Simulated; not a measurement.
Consider the following.

```
Sn
1.0
    0.00000     2.94788     2.94788
    2.94788     0.00000     2.94788
    2.94788     2.94788     0.00000
Sn
2
Direct
  0.00000   0.00000   0.00000
  0.25000   0.25000   0.25000
```

No spin polarisation.

Calculations: plane-wave PAW DFT at the r2SCAN level (unnamed code 500 eV), scalar-relativistic without spin-orbit coupling. Settings: 12×12×12 k-points, 0.05 eV Fermi–Dirac smearing.

Task: Predict the hole mass (degenerate bands, along [100]).

Result: 0.074, 0.13, 0.13 mₑ (at Γ).

Task: What is the computed band gap?

Result: 0.23 eV.

Load acts through the strain it causes; cell and atoms are relaxed under it. Effective masses come from finite differences of ±0.01 Å⁻¹. Stability against distortions was not tested. Real tin leaves the diamond structure for denser phases far below 30 GPa; those were not computed, so this compressed cell is hypothetical. The cell was made from Sn in the diamond structure (space group Fd-3m, No. 227) by this change: pressure 30 GPa. The zero or small gap of Sn can change with the level of theory. Spin-orbit coupling, left out here, is strong in Sn: it would split the threefold valence top at Γ, narrow the gap or close it, and change the hole masses.
